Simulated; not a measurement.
A self-consistent single point of TiS₂ (P-3m1, 3 atoms in the cell) with the unnamed code.

Computed with PBE (plane waves, PAW; the unnamed code).

```xyz
3
Lattice="1.6789 -2.9080 0.0000 1.6789 2.9080 0.0000 0.0000 0.0000 5.6128" Properties=species:S:1:pos:R:3 pbc="T T T"
Ti     0.0000     0.0000     0.0000
S      1.6789     0.9693     1.4032
S      1.6789    -0.9693     4.2096
```

Reference input (self-consistent single point, DFT, PBE, plane waves, default PAW files): basis.ecutwfc = 420 eV; kpoints.mp_grid.grid = 15 15 8; hamiltonian.xc = pbe; hamiltonian.pseudopotentials = {kind: paw} (the program's default PAW files); scf.occupations.method = cold; scf.occupations.width = 0.1 eV. This run's input differs from it in these lines:

Unnamed-code input:
```diff
@@ -18,3 +18,3 @@
 scf:
-  occupations: { method: cold, width: 0.1 eV }
+  occupations: { method: fermi_dirac, width: 0.2 eV }
 output:
```

The program printed (abridged):

```
SCF iter   1: F=—  HF=-4307.660068 eV  |F-HF|=—  |Δ(HF+E_count)|=         —  Δρ=1.52e-3  dr2=1.13e-3  ethr=1.77e-3  ⟨swp⟩=5.0  Hψ=16609  notcnv=0
all-band conjugate gradients solve this SCF's bands
preconditioner: auto → Kerker (q_TF=auto, 2.378 Å⁻¹)
SCF iter   2: F=—  HF=-4307.659498 eV  |F-HF|=—  |Δ(HF+E_count)|=   5.70e-4  Δρ=8.60e-4  dr2=3.25e-4  ethr=4.72e-6  ⟨swp⟩=1.6  Hψ=5334  notcnv=0
SCF iter   3: F=—  HF=-4307.659783 eV  |F-HF|=—  |Δ(HF+E_count)|=   2.86e-4  Δρ=1.58e-4  dr2=4.94e-5  ethr=1.35e-6  ⟨swp⟩=2.1  Hψ=4446  notcnv=0
SCF iter   4: F=—  HF=-4307.659807 eV  |F-HF|=—  |Δ(HF+E_count)|=   2.39e-5  Δρ=7.02e-5  dr2=1.23e-5  ethr=2.06e-7  ⟨swp⟩=1.3  Hψ=3567  notcnv=0
SCF iter   5: F=—  HF=-4307.659807 eV  |F-HF|=—  |Δ(HF+E_count)|=   1.20e-7  Δρ=1.89e-5  dr2=6.95e-7  ethr=5.12e-8  ⟨swp⟩=2.1  Hψ=4354  notcnv=0
SCF iter   6: F=-4307.659807 eV  HF=-4307.659807 eV  |F-HF|=1.03e-8  |Δ(HF+E_count)|=   1.54e-7  Δρ=5.14e-6  dr2=2.46e-8  ethr=4.17e-10  ⟨swp⟩=3.0  Hψ=12320  notcnv=0
SCF 1 converged in 6 iterations: F = -4307.659807 eV  dr2 = 2.46e-8
Free energy (F): -4307.659807 eV
Internal energy: -4307.559272 eV  (E = F + TS)
E sigma→0 (E₀):  -4307.609540 eV
Entropy (-TS):   -0.100535 eV (-33.512 meV/atom)
Fermi energy:    8.330084 eV
--- Forces (eV/Å), atoms counted from 1 ---
  atom   1  Ti     0.00000000     0.00000000     0.00000000
  atom   2  S     -0.00000000    -0.00000000     0.42290626
  atom   3  S      0.00000000     0.00000000    -0.42290626
--- Stress (GPa, compression-positive) ---
        5.116216      -0.000000       0.000000
       -0.000000       5.116216      -0.000000
       -0.000000       0.000000       5.947995
  P = ⅓ Tr σ = 5.3935 GPa (53.935 kbar)
  The stress holds the Pulay correction. Without it, at fixed plane waves, as pw.x and ABINIT print it: P = 5.3835 GPa
```

The run converged in 6 iterations. Against the reference run the free energy goes down by 13.3 meV/atom, the pressure moves little (5.40 to 5.39 GPa) and the largest force goes from 0.386 to 0.423 eV/Å.

The starting cell has typed, rounded lattice constants, without a prior relaxation at this level. Its lattice was rescaled by a random factor within 2.5 % of one. Spin polarisation is off, so a magnetic state, if there is one, cannot be reached. With a pressure of about 5 GPa the cell is away from its equilibrium volume at this level. The unnamed code's pressure includes its estimate of the finite-basis (Pulay) stress.
